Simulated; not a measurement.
Consider BP in the zinc blende structure (space group F-43m, No. 216; a = 4.548 Å). Axes: x, y, z lie along the cube axes.

Calculations: unnamed code, PBE, PAW, cutoff 420 eV, no SOC.

Before the change:

```
Property   Result
--------  -------
Band gap  1.25 eV
```

Perturbation: a pure shear with ε_xy = ε_yx = 0.0057; the atoms relax in the strained cell.

Estimate the effect on the energy relative to the base.

The energy grows by 0.9 meV/atom.

How does this affect the band gap?

The band gap drops by 0.06 eV to 1.19 eV.

Predict the new stress.

The stress (xx, yy, zz, yz, xz, xy; compression positive) is (0.03, 0.03, 0.00, 0.00, 0.00, -2.10) GPa.

No phonon test of stability was made.
